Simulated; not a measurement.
# wurtzite InP (P6_3mc) under uniaxial stress along c

Cell and atoms are relaxed with PBEsol to each stress (compression positive); bands and masses by r2SCAN with spin-orbit coupling, rigid bands (plane waves, PAW). Strains are changes of length against the unloaded cell.

InP is modelled in the hexagonal space group P6₃mc (No. 186), the wurtzite structure, Pearson symbol hP4. Lattice parameters: a = b = 4.1487 Å, c = 6.8100 Å, α = β = 90.00°, γ = 120.00°. In on 2b is surrounded by 4 P at 2.543–2.550 Å (tetrahedral). P on 2b is coordinated by 4 In at 2.543–2.550 Å (tetrahedral). (Neighbours: up to the widest gap in distance over summed covalent radii, below 1.35, at either atom; cation-cation and far metal-metal contacts left out.)

| stress (GPa) | strain c (%) | strain basal x (%) | gap (eV) | mₑ* c | mₑ* basal x | mₕ* c | mₕ* basal x |
|---|---|---|---|---|---|---|---|
| -4.00 | 3.62 | -0.75 | 0.838 | 0.069 | 0.095 | 1.18 | 0.60 |
| -2.00 | 1.78 | -0.39 | 1.014 | 0.077 | 0.099 | 1.13 | 0.62 |
| -1.00 | 0.88 | -0.20 | 1.092 | 0.080 | 0.101 | 1.09 | 0.64 |
| 0 | 0 | 0 | 1.166 | 0.084 | 0.102 | 1.04 | 0.68 |
| 1.00 | -0.88 | 0.21 | 1.231 | 0.088 | 0.103 | 0.88 | 0.76 |
| 2.00 | -1.76 | 0.42 | 1.272 | 0.101 | 0.106 | 0.54 | 0.87 |
| 4.00 | -3.53 | 0.86 | 1.083 | 1.05 | 0.138 | 0.180 | 0.91 |

c is the direction of the load; basal y strains as basal x. Masses are conductivity masses at 300 K in electron masses.

Q: From the two loads next to zero, find the Young modulus and the ratio of transverse to axial strain.

A: Between -1.00 and 1.00 GPa the strain along c changes by -1.76 % and that along basal x by 0.41 %. The modulus is 2.00/0.0176 = 114 GPa and the ratio of the strains 0.23 (PBEsol, atoms relaxed).

Q: How fast does the gap move on either side of zero load?

A: Under tension, (1.092 − 1.166) eV over -1.00 GPa = 74 meV/GPa, or about -8.4 eV per unit strain; under compression, (1.231 − 1.166) eV over 1.00 GPa = 65 meV/GPa, or about -7.4 eV per unit strain. The two slopes part by 9 meV/GPa; gaps are resolved to about 0.01 eV, which allows 20 meV/GPa, so these rows don't tell them apart.

Q: Take the carrier density and the relaxation time as fixed, so that ρ ∝ m*. What gauge factor (Δρ/ρ)/ε follows for current along c at the loads next to zero?

A: holes at 1.00 GPa: (0.88/1.04 − 1)/-0.0088 ≈ 17. These are means over a finite load; the small-strain gauge factor differs, most where the load has already emptied the upper valleys or bands. Carriers and loads whose mass moves by under 12 % aren't resolved and aren't listed. The change of shape, which adds a term of order 1 to 2, and that of the scattering between valleys or bands are left out.

Masses are those of dilute carriers in rigid bands with one relaxation time, without polarons. Third decimals of gaps are kept for the arithmetic. Every relaxation keeps the wurtzite phase (space group P6_3mc under this load), so a transition, a distortion that breaks the symmetry or fracture can't show.

InP (P6_3mc) is not the form stable at room temperature and pressure; it is a metastable, high-pressure, high- or low-temperature or hypothetical form.
